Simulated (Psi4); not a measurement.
Psi4 1.11, HF/def2-svp, scf_type pk: Cu(SH)(NH3) ([NH3]->[Cu][SH]), 7 atoms. The geometry is a generated start, not checked to be a minimum at this level.

```
Quantity                                         Result
-----------------------  ------------------------------
task                                             energy
method                                              scf
basis                                          def2-svp
memory                                             7 GB
e_convergence                                     1e-08
d_convergence                                     1e-07
guess                    auto, which took SAD (default)
diis_max_vecs                              10 (default)
scf_initial_accelerator                 adiis (default)
basis functions                                      83
```

```xyz
7

Cu     0.1986     0.4802     0.3185
S      1.0824     1.9595     1.6117
H      1.8456     1.1259     2.2975
N     -0.6642    -0.7373    -0.8955
H     -1.3272    -0.2023    -1.4493
H     -1.1575    -1.4578    -0.3739
H      0.0223    -1.1682    -1.5090
```
Charge 0, spin multiplicity 1.

The reference run uses exact four-centre integrals (scf_type = pk). One run each, on a shared machine, so no times are given.

Settings tried, all else as in the reference:
- scf_type = dfdirj+link
- scf_type = cd, cholesky_tolerance = 1e-05
- scf_type = cd, cholesky_tolerance = 0.001
- scf_type = dfdirj+snlink
- scf_type = cd, cholesky_tolerance = 1e-06
- scf_type = cd, cholesky_tolerance = 0.0001 (default)
- scf_type = mem_df

### Question
Which of these stay within 0.10 meV/atom in energy of the reference run?

### Answer
Within it: scf_type = cd, cholesky_tolerance = 1e-06. Outside: scf_type = dfdirj+snlink; scf_type = dfdirj+link; scf_type = mem_df; scf_type = cd, cholesky_tolerance = 1e-05; scf_type = cd, cholesky_tolerance = 0.0001 (default); scf_type = cd, cholesky_tolerance = 0.001.

```
setting                                                                                  energy against the reference
---------------------------------------------------------------------------------------  ----------------------------
scf_type = cd, cholesky_tolerance = 1e-06                                                             +0.068 meV/atom
scf_type = dfdirj+snlink                                                                               −0.31 meV/atom
scf_type = dfdirj+link                                                                                 −0.32 meV/atom
scf_type = mem_df                                                                                      +0.60 meV/atom
scf_type = cd, cholesky_tolerance = 1e-05                                                               +1.0 meV/atom
scf_type = cd, cholesky_tolerance = 0.0001 (default)                                                    +1.8 meV/atom
scf_type = cd, cholesky_tolerance = 0.001                                                               +8.3 meV/atom
scf_type = dfdirj+cosx, cosx_radial_points_final = 25, cosx_spherical_points_final = 50                 not ranked
```

Total energies are compared; such shifts often cancel in part in energy differences. The DFDIRJ builders fit J, which adds its shift to that of exchange. Psi4 runs the final COSX grid once, on the density of the start grid. No test of the SCF solution's stability was run. Also tried and not ranked: scf_type = direct (same energy as a listed run); scf_type = dfdirj+cosx (possibly another state); scf_type = dfdirj+cosx, cosx_radial_points_final = 25, cosx_spherical_points_final = 50 (same start-grid density, so possibly another state too); scf_type = cd, cholesky_tolerance = 0.01 (possibly another state); scf_type = dfdirj+cosx, cosx_radial_points_final = 50, cosx_spherical_points_final = 194 (possibly another state); scf_type = dfdirj+cosx, cosx_radial_points_final = 75, cosx_spherical_points_final = 302 (possibly another state). The tolerance is a choice made for this comparison.
